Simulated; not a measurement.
Start from TaS2 in the CdI2 type structure (space group P-3m1, No. 164; a = 3.3664 Å, c = 5.9543 Å; layered, stacked along the Cartesian z axis).

All numbers come from Kohn–Sham DFT with the r2SCAN+rVV10 functional, run with PAW and 500 eV plane waves, no spin-orbit coupling.

Base values:

```
Item                  Result
-------------------  -------
Lattice parameter a  3.366 Å
c/a ratio              1.769
```

Perturbation: a hydrostatic pressure of 9 GPa.

Problem. What does the calculation give for the lattice parameter a and c/a ratio after the change?

Solution. The lattice parameter a falls by 0.088 Å (3.366 Å → 3.278 Å); the c/a ratio falls by 0.093 (1.769 → 1.676).

Load acts through the strain it causes; cell and atoms are relaxed under it. Stability against distortions was not tested. Competing high-pressure phases were not computed. All final runs are without spin polarisation. An odd electron count without spin: TaS2.
